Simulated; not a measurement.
# Amorphous Si₇₂

A CHGNet melt-quench gave the starting glass, which DFT then relaxed. The hot cell started wider than the set density and was brought back towards it in steps. It is the lowest in DFT energy of 2 quenches. It is a model cell: composition and starting density were chosen by hand, and all elements were melted together. No dispersion term was used. It was annealed in between by ab initio MD, 121 steps of 2.0 fs from 1045 K.

All values below come from PBE, scalar-relativistic without spin-orbit coupling (plane waves to 420 eV, PAW). Geometry, pressure, stress and energy are those of the PBE run. Its sampling: a 2×2×2 Γ-centred mesh; Fermi-Dirac width 0.05 eV; no spin polarisation. The levels at the Fermi energy are partly filled. A closed spacing in one fast-quenched cell at PBE doesn't show the material to be a metal.

The number of atoms in the cell comes out as 72 and the density (held, not predicted) is 2.27 g/cm^3. The volume per atom is 20.57 Å³ and the pressure on a 2×2×2 Γ-centred mesh comes out as -3.5 kbar. The largest force and stress component on that mesh (the relaxation ran on one k-point at (1/4, 1/4, 1/4)) comes out as 0.19 eV/Å and 0.4 GPa and the energy relative to silicon (lowest mix at this level among the phases computed, not always the ambient ones) comes out as 0.309 eV/atom. The gap on a 2×2×2 Γ-centred mesh (PBE) is within the smearing (under twice its width).

Neighbours within Si-Si 2.72 Å count as bonded.

```yaml
Mean coordination of Si: 4.06 (3 with 3, 62 with 4, 7 with 5)
Mean Si-Si bond: 2.402 Å (spread 0.063 Å, 146 counted)
Bond angle at Si: mean 107.4°, spread 17.1°
```

Its density started from a set value of 2.27 g/cm³. Cooling (nominally 230 K/ps over its main leg) ran many orders faster than in experiment, which tends to leave more defects and strain. A cell of this size samples the disorder only roughly. The volume was held where the preparation left it and the shape relaxed, at a PBE pressure of -0.3 GPa (tension). On a 2×2×2 Γ-centred mesh force components of up to 0.19 eV/Å stay, since the relaxation ran on one k-point at (1/4, 1/4, 1/4).
